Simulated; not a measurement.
Consider BN in the h-BN type structure (space group P6_3/mmc, No. 194; layered, stacked along the Cartesian z axis).

```xyz
4
Lattice="2.5006 0.0000 0.0000 -1.2503 2.1656 0.0000 0.0000 0.0000 6.5258" Properties=species:S:1:pos:R:3 pbc="T T T"
B      0.0000     1.4437     1.6315
B      1.2503     0.7219     4.8944
N      0.0000     1.4437     4.8944
N      1.2503     0.7219     1.6315
```

Level of theory: DFT with r2SCAN+rVV10, PAW potentials and a 500 eV plane-wave cutoff, spin-orbit coupling left out.

Base values:

The volume per atom is 8.83 Å³ and the width of the top valence band is 3.33 eV. The gap character comes out as indirect, k = (0.267, 1/3, 0) in the run's primitive reciprocal basis → M.

Now apply this change: the layers are restacked (two layers a cell, second turned by 180° and shifted by a/√3 one way, start P6_3/mmc; a/√3 is a third of the long diagonal of a hexagonal layer's cell, and shifts in brackets are in units of the in-plane vectors) and relaxed.

Starting cell:

```yaml
crystal:
  lattice:
    - [-1.25029, -2.16557, 0.00000]
    - [-1.25029, 2.16557, 0.00000]
    - [0.00000, 0.00000, -6.52584]
  atoms:
    - { symbol: B, position: [0.33333, 0.66667, 0.00000] }
    - { symbol: N, position: [0.66667, 0.33333, 0.00000] }
    - { symbol: B, position: [0.00000, 0.00000, 0.50000] }
    - { symbol: N, position: [0.66667, 0.33333, 0.50000] }
```

Question: How does this affect the volume per atom, width of the top valence band and gap character?

Answer: The volume per atom rises by 0.64 Å³, from 8.83 Å³ to 9.47 Å³; the width of the top valence band rises by 0.40 eV (3.33 eV → 3.73 eV); the gap character (in this cell's own zone, which can be folded) changes from indirect, k = (0.267, 1/3, 0) in the run's primitive reciprocal basis → M to indirect, K → M.

Semilocal Kohn–Sham gaps tend to fall short of experiment. In the restacked cell N sits directly over N. Symmetry kept the layers from sliding during the relaxation, so only the cell's dimensions changed, and the result lies higher in energy than the h-BN stacking. The valence band edge of the h-BN stacking lies near K, located only to the spacing of the 15×15×5 k-mesh. No phonon test of stability was made.
